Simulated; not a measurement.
Consider SnSe2 in the CdI2 type structure (space group P-3m1, No. 164; a = 3.794 Å, c = 5.744 Å as relaxed with PBEsol-D3(BJ), which makes c too short against measurement; layered, stacked along the Cartesian z axis).

Perturbation: the layers are restacked (two layers a cell, second turned by 180° and not shifted, start P6_3/mmc; a/√3 is a third of the long diagonal of a hexagonal layer's cell, and shifts in brackets are in units of the in-plane vectors) and relaxed.

Levels (PAW): PBEsol-D3(BJ) (420 eV, spin-orbit coupling left out); r2SCAN (500 eV, without spin-orbit coupling); HSE06 (420 eV, without spin-orbit coupling).

One geometry, relaxed with PBEsol-D3(BJ), under each level:

| level | band gap |
|---|---|
| PBEsol-D3(BJ) | 0.28 eV |
| r2SCAN | … |
| HSE06 | 0.97 eV |

Task: Give the withheld r2SCAN results.

Result: 
- r2SCAN, band gap: 0.62 eV

Single points use the geometry relaxed with PBEsol-D3(BJ). HSE06 was sampled on its mesh, a few special points and the semilocal edge points, so its gap is an upper bound. Stability against distortions was not tested. The final runs are not spin-polarised. The zero or small gap of SnSe2 can change with the level of theory.
